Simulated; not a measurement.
This concerns the energy of cell A over Sb (R-3m) and Sn (white tin) and In (I4/mmm). Reaction: 4 Sb (R-3m) + 8 Sn (white tin) + 4 In (I4/mmm) → cell A. Negative: the products are lower in energy. The value is per atom of the right-hand side.

Cell A: a periodic stack of composition In4Sn8Sb4, 5.55 g/cm³, strained in plane, with a, b and their angle held at those of Sn (grey tin, Fd-3m); spin state with PBE: run without spin, k-point mesh 10×10×2.
```xyz
16
Lattice="4.6482 0.0000 0.0000 0.0000 4.6482 0.0000 0.0000 0.0000 26.2762" Properties=species:S:1:pos:R:3 pbc="T T T"
In     0.0000     0.0000     0.0530
Sb     2.3241     0.0000     1.7047
In     2.3241     2.3241     3.3270
Sb     0.0000     2.3241     4.9759
In     0.0000     0.0000     6.5860
Sb     2.3241     0.0000     8.2407
In     2.3241     2.3241     9.8502
Sb     0.0000     2.3241    11.5088
Sn     0.0000     0.0000    13.2048
Sn     2.3241     0.0000    14.8430
Sn     2.3241     2.3241    16.4872
Sn     0.0000     2.3241    18.1350
Sn     0.0000     0.0000    19.7808
Sn     2.3241     0.0000    21.4233
Sn     2.3241     2.3241    23.0809
Sn     0.0000     2.3241    24.7105
```

Reference: Sb (R-3m), 2 atoms in the cell, k-point mesh 10×10×10 on the run's own vectors. Conventional cell: a = b = 4.324 Å, c = 11.050 Å, α = β = 90.00°, γ = 120.00°.

Reference: Sn (white tin, I4₁/amd), 2 atoms in the cell, k-point mesh 22×22×22 on the run's own vectors. Conventional cell: a = 5.8626 Å, b = 5.8626 Å, c = 3.1683 Å, α = 90.00°, β = 90.00°, γ = 90.00°.

Reference: In (I4/mmm), 1 atom in the cell, k-point mesh 24×24×24 on the run's own vectors. Conventional cell: a = 3.374 Å, b = 3.374 Å, c = 4.582 Å, α = 90.00°, β = 90.00°, γ = 90.00°.

All numbers come from an electronic-structure code, plane waves with PAW, the program's default PAW set, cutoff 420 eV, 500 eV for r2SCAN. The structures are at rest with PBE+D3(BJ), within the held lattices; other levels are single points on them. Neutral cells; Fermi-Dirac smearing of at most 0.10 eV in the solids, energies taken to zero width. The lattices are those relaxed with PBE+D3(BJ) or held as stated, so at other levels the solids can be strained, which adds to the spread. A dispersion term (D3(BJ), or D4 for r2SCAN) was computed beside these levels and is taken off wherever the name lacks it. The PAW files were made for PBE and serve at the other functionals too. Space groups of crystals are read within 0.01 Å. No zero-point or thermal terms. Cells are local rest points, mostly with their start's symmetry. The runs are scalar-relativistic, without spin-orbit coupling. Values are for these cell sizes. Cell A has symmetry Pmm2 within 0.02 Å and got no random move, so less symmetric positions, which may lie lower, weren't tried.

What value does PBE+D3(BJ) give?

29 meV/atom, for 4 Sb (R-3m) + 8 Sn (white tin) + 4 In (I4/mmm) → cell A.

What do the other levels give, and how wide is the spread?


```tsv
Level	value (meV/atom)	less PBE+D3(BJ)
PBE	-64	-93
r2SCAN	-160	-189
r2SCAN+D4	-131	-160
```

The levels shown span 189 meV/atom, from r2SCAN (-160) to PBE+D3(BJ) (29). They disagree on the sign.
